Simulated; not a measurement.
We look at the formation energy of AgC6 (P6/mmm) from the elements. Reaction: 6 C (graphite) + Ag (fcc) → AgC6 (P6/mmm). The sign is products less reactants. The value is per atom of the solid.

AgC6 (P6/mmm), 7 atoms in the cell; this is a structure built by hand that this text hasn't matched to a measured one, k-point mesh 12×12×8 on the run's own vectors.
```xyz
7
Lattice="4.2569 0.0000 0.0000 -2.1284 3.6865 0.0000 0.0000 0.0000 6.2855" Properties=species:S:1:pos:R:3 pbc="T T T"
C      0.7098     1.2293     0.0000
C      1.4195     0.0000     0.0000
C      2.8373     0.0000     0.0000
C      1.4187     2.4572     0.0000
C      2.8382     2.4572     0.0000
C      3.5471     1.2293     0.0000
Ag     0.0000     0.0000     3.1428
```

C (graphite, P6₃/mmc), 64 atoms in the cell, the relaxed perfect crystal repeated, atoms not moved again, k-point mesh 3×3×3 on the run's own vectors.

Ag (fcc, Fm-3m), 1 atom in the cell, k-point mesh 26×26×26 on the run's own vectors. Conventional cell: a = 4.073 Å, b = 4.073 Å, c = 4.073 Å, α = 90.00°, β = 90.00°, γ = 90.00°.

All numbers come from an electronic-structure code, plane waves with PAW, the program's default PAW set, cutoff 420 eV, 500 eV for r2SCAN. The structures are at rest with PBE+D3(BJ); other levels are single points on them. Neutral cells; Fermi-Dirac smearing of at most 0.10 eV in the solids, energies taken to zero width. The lattices are those relaxed with PBE+D3(BJ), so at other levels the solids can be strained, which adds to the spread. A dispersion term (D3(BJ), or D4 for r2SCAN) was computed beside these levels and is taken off wherever the name lacks it. Nuclei at rest; no vibrational terms. The structures are the rest points that the relaxations reached, not proven lowest.

Problem. Give the value at the level r2SCAN.

Solution. 0.31 eV/atom, for 6 C (graphite) + Ag (fcc) → AgC6 (P6/mmm).

Problem. What do the other levels give, and how wide is the spread?

Solution. 
| Level | value (eV/atom) | less r2SCAN |
|---|---|---|
| PBE | 0.28 | -0.03 |
| PBE+D3(BJ) | 0.32 | 0.01 |

The levels shown span 0.04 eV/atom, from PBE (0.28) to PBE+D3(BJ) (0.32).
